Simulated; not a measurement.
Worked calculations on one periodic cell of amorphous silicon (Si64): Si64, 64 atoms, volume 1348.8 Å³, made by a melt-quench on the CHGNet potential and relaxed with DFT. It is a model cell: composition and starting density were chosen by hand, and all elements were melted together. All values below come from PBE, scalar-relativistic without spin-orbit coupling (plane waves to 420 eV, PAW). Sampling: a 2×2×2 Γ-centred mesh; Fermi-Dirac width 0.05 eV; no spin polarisation. Its volume was relaxed, its shape was held as a cube, and it stands at a mean pressure of 0.0 GPa with stress components up to 0.9 GPa; the relaxation ran on one k-point at (1/4, 1/4, 1/4). Its density went from a set 2.17 to 2.21 g/cm³. The cell is small and was quenched far faster than a real film, so it is one sample of the glass.

Total energies at the same level (extrapolated to zero smearing): the glass cell -40672.383 eV at 0.0 GPa; silicon, relaxed, -1271.6196 eV for 2 atoms.

How much energy would crystallisation to that phase release at 0 K?

Per atom: -40672.383/64 − (-1271.6196/2) = -635.5060 − (-635.8098) = +0.3038 eV. A formula unit has 1 atom, so this is 1 × 0.3038 = 0.304 eV, or 29 kJ/mol (1 eV = 96.485 kJ/mol). Read it as an upper bound for a slowly cooled glass; no measured value is set beside it.

The cell was scaled and its atoms relaxed again at each volume (one k-point at (1/4, 1/4, 1/4)): 1267.8 Å³, 3.80 GPa; 1348.8 Å³, 0.00 GPa; 1429.7 Å³, -3.13 GPa.

Estimate the bulk modulus over this range from B = −dP/d ln V.

Between the ends: −(-3.13 − 3.80) / ln(1429.7/1267.8) = 58 GPa, a mean over the range at 0 K with the atoms relaxed.
